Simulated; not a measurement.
## Effect of tensor shear ε_xy = +1.16 % on Te

Start from Te (space group P3_121, No. 152; a = 4.521 Å, c = 5.955 Å; made of chains). Axes: x lies along a and z along c of the hexagonal cell.

Perturbation: a pure shear with ε_xy = ε_yx = 0.0116, atoms relaxed at fixed cell.

Method: DFT with PBE, PAW potentials and a 420 eV plane-wave cutoff, no spin-orbit coupling, earlier PAW set. Γ-centred 9×9×6 mesh, Fermi–Dirac width 0.05 eV.

```json
[
 {"quantity": "volume per atom", "base": "35.14 Å³", "changed": "35.13 Å³", "shift": "-0.005 Å³"},
 {"quantity": "shortest interatomic distance", "base": "2.889 Å", "changed": "2.884 Å", "shift": "-0.005 Å"},
 {"quantity": "energy relative to the base (free energy F)", "base": "0 meV/atom", "changed": "+0.6 meV/atom", "shift": "+0.6 meV/atom"},
 {"quantity": "pressure (mean of the normal stresses, compression positive)", "base": "0.00 GPa", "changed": "0.03 GPa", "shift": "+0.024 GPa"},
 {"quantity": "band gap (uncertain: the edges found look like a band crossing or inverted bands; the changed cell)", "base": "0.23 eV", "changed": "0.22 eV", "shift": "-0.01 eV"},
 {"quantity": "stress (xx, yy, zz, yz, xz, xy; compression positive)", "base": "–", "changed": "(0.03, 0.02, 0.02, 0.01, -0.24, -0.25) GPa", "shift": "–"}
]
```

Cost of the whole job for the changed cell (relaxation, final SCF and bands): about 8 core-minutes (a rough figure).

With Te present, leaving out spin-orbit coupling can change the band edges. The cells carry an imposed strain or load. No phonon test of stability was made. No dispersion term is included, though the crystal is made of layers, chains or molecules, so its spacings can come out too wide. The zero or small gap of Te can change with the level of theory.
